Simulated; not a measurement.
A computed series for MoS2: pressure series

The reference is MoS$_{2}$ (space group P6_3/mmc, No. 194; a = 3.109 Å, c = 11.709 Å; layered, stacked along the Cartesian z axis).

Cell and atoms are relaxed at each pressure.

All numbers come from PBEsol-D3(BJ) (plane waves to 420 eV, PAW, spin-orbit coupling left out).

| case | hole mass | width of the top valence band | band gap | volume per atom | smallest direct gap |
|---|---|---|---|---|---|
| base | 1.1 mₑ along c, 0.50 mₑ across (at Γ) | 1.88 eV | 0.52 eV | 16.34 Å³ | 1.79 eV |
| pressure −2 GPa | 1.0 mₑ along c, 0.60 mₑ across (at Γ) | 1.77 eV | 0.69 eV | 16.92 Å³ | 1.76 eV |
| pressure −1 GPa | 1.1 mₑ along c, 0.54 mₑ across (at Γ) | 1.83 eV | 0.60 eV | 16.59 Å³ | 1.77 eV |
| pressure 0.3 GPa | 1.2 mₑ along c, 0.49 mₑ across (at Γ) | 1.89 eV | 0.50 eV | 16.26 Å³ | 1.80 eV |
| pressure 0.7 GPa | 1.2 mₑ along c, 0.48 mₑ across (at Γ) | 1.91 eV | 0.48 eV | 16.18 Å³ | 1.81 eV |
| pressure 1.5 GPa | 1.2 mₑ along c, 0.45 mₑ across (at Γ) | 1.94 eV | 0.43 eV | 16.01 Å³ | 1.82 eV |
| pressure 3 GPa | 1.3 mₑ along c, 0.42 mₑ across (at Γ) | 1.99 eV | 0.35 eV | 15.74 Å³ | 1.81 eV |
| pressure 5 GPa | 1.5 mₑ along c, 0.38 mₑ across (at Γ) | 2.05 eV | 0.26 eV | 15.43 Å³ | 1.69 eV |
| pressure 7.5 GPa | 1.6 mₑ along c, 0.35 mₑ across (at Γ) | 2.12 eV | 0.16 eV | 15.10 Å³ | 1.55 eV |
| pressure 10 GPa | 1.8 mₑ along c, 0.32 mₑ across (at Γ) | 2.18 eV | 0.07 eV | 14.81 Å³ | 1.43 eV |

Load acts through the strain it causes; cell and atoms are relaxed under it. Masses are band curvatures over ±0.01 Å⁻¹ around the edge. Stability against distortions was not tested. No other phases were tried under pressure. The zero or small gap of MoS2 under pressure 5 GPa, MoS2 under pressure 7.5 GPa and MoS2 under pressure 10 GPa can change with the level of theory.

The program is a first-principles code.
